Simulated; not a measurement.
Electronic density of states of amorphous Si₈₀O₄₀, density 2.12 g/cm³, on a 2×2×2 Γ-centred mesh with a Gaussian width of 0.1 eV; energies count from the Fermi level, whose place inside the gap is arbitrary. Cell and mesh are small, so fine structure isn't converged. Computed with PBE, scalar-relativistic without spin-orbit coupling (plane waves to 420 eV, PAW). Sampling: a 2×2×2 Γ-centred mesh; Fermi-Dirac width 0.02 eV; no spin polarisation. The usual formal charges leave 240 electrons over, so the level spacing at the Fermi energy parts defect or band states and needn't be the band gap. At PBE the levels at the empty edge of the gap are localised (band-tail or defect states). So small a spacing is near the smearing width and the bands' dispersion over the mesh, so it is a value of this cell and mesh.

The cell was made by melting and quenching with the CHGNet potential and then relaxed with DFT. O atoms were pushed apart under 1.9 Å during the dynamics, to hinder bonds among them. The hot cell started wider than the set density and was brought back towards it in steps. It is the lowest in DFT energy of 4 quenches. It is a model cell: composition and starting density were chosen by hand, and all elements were melted together. No dispersion term was used. A short ab initio anneal came between quench and relaxation. Its density started from a set value of 2.12 and ended at 2.12 g/cm³. The quench (nominally 590 K/ps over its main leg) was far faster than any real one, so the model tends to hold more defects than a real film. A cell of this size samples the disorder only roughly. The volume was held where the preparation left it and the shape relaxed, at a PBE pressure of -1.0 GPa (tension). Stress components on the final sampling reach 1.1 GPa. On a 2×2×2 Γ-centred mesh force components of up to 0.14 eV/Å stay, since the relaxation ran on the zone centre alone.

```
E - EF (eV)  states/(eV atom)
-----------  ----------------
-12.00                   0.08
-11.90                   0.07
-11.80                   0.13
-11.70                   0.20
-11.60                   0.27
-11.50                   0.27
-11.40                   0.27
-11.30                   0.24
-11.20                   0.24
-11.10                   0.25
-11.00                   0.21
-10.90                   0.19
-10.80                   0.20
-10.70                   0.22
-10.60                   0.21
-10.50                   0.22
-10.40                   0.21
-10.30                   0.24
-10.20                   0.26
-10.10                   0.22
-10.00                   0.21
-9.90                    0.24
-9.80                    0.23
-9.70                    0.24
-9.60                    0.23
-9.50                    0.25
-9.40                    0.25
-9.30                    0.24
-9.20                    0.25
-9.10                    0.29
-9.00                    0.29
-8.90                    0.27
-8.80                    0.30
-8.70                    0.34
-8.60                    0.32
-8.50                    0.28
-8.40                    0.25
-8.30                    0.29
-8.20                    0.38
-8.10                    0.35
-8.00                    0.31
-7.90                    0.27
-7.80                    0.24
-7.70                    0.23
-7.60                    0.23
-7.50                    0.25
-7.40                    0.24
-7.30                    0.24
-7.20                    0.29
-7.10                    0.27
-7.00                    0.26
-6.90                    0.30
-6.80                    0.34
-6.70                    0.38
-6.60                    0.38
-6.50                    0.38
-6.40                    0.42
-6.30                    0.46
-6.20                    0.43
-6.10                    0.44
-6.00                    0.47
-5.90                    0.46
-5.80                    0.44
-5.70                    0.47
-5.60                    0.54
-5.50                    0.63
-5.40                    0.64
-5.30                    0.60
-5.20                    0.61
-5.10                    0.62
-5.00                    0.62
-4.90                    0.60
-4.80                    0.59
-4.70                    0.61
-4.60                    0.61
-4.50                    0.59
-4.40                    0.59
-4.30                    0.61
-4.20                    0.56
-4.10                    0.49
-4.00                    0.50
-3.90                    0.52
-3.80                    0.49
-3.70                    0.44
-3.60                    0.43
-3.50                    0.42
-3.40                    0.37
-3.30                    0.35
-3.20                    0.35
-3.10                    0.36
-3.00                    0.35
-2.90                    0.31
-2.80                    0.31
-2.70                    0.31
-2.60                    0.31
-2.50                    0.36
-2.40                    0.40
-2.30                    0.35
-2.20                    0.32
-2.10                    0.35
-2.00                    0.34
-1.90                    0.32
-1.80                    0.35
-1.70                    0.35
-1.60                    0.35
-1.50                    0.35
-1.40                    0.34
-1.30                    0.32
-1.20                    0.29
-1.10                    0.26
-1.00                    0.24
-0.90                    0.18
-0.80                    0.15
-0.70                    0.18
-0.60                    0.20
-0.50                    0.20
-0.40                    0.13
-0.30                    0.09
-0.20                    0.09
-0.10                    0.10
0.00                     0.13
0.10                     0.15
0.20                     0.10
0.30                     0.05
0.40                     0.09
0.50                     0.15
0.60                     0.18
0.70                     0.19
0.80                     0.21
0.90                     0.27
1.00                     0.29
1.10                     0.30
1.20                     0.32
1.30                     0.32
1.40                     0.31
1.50                     0.33
1.60                     0.34
1.70                     0.35
1.80                     0.37
1.90                     0.38
2.00                     0.39
2.10                     0.40
2.20                     0.40
2.30                     0.42
```

The level spacing at the Fermi energy on this mesh is 0.06 eV; the broadening is wider than that and fills it wholly, so the curve shows no gap there.
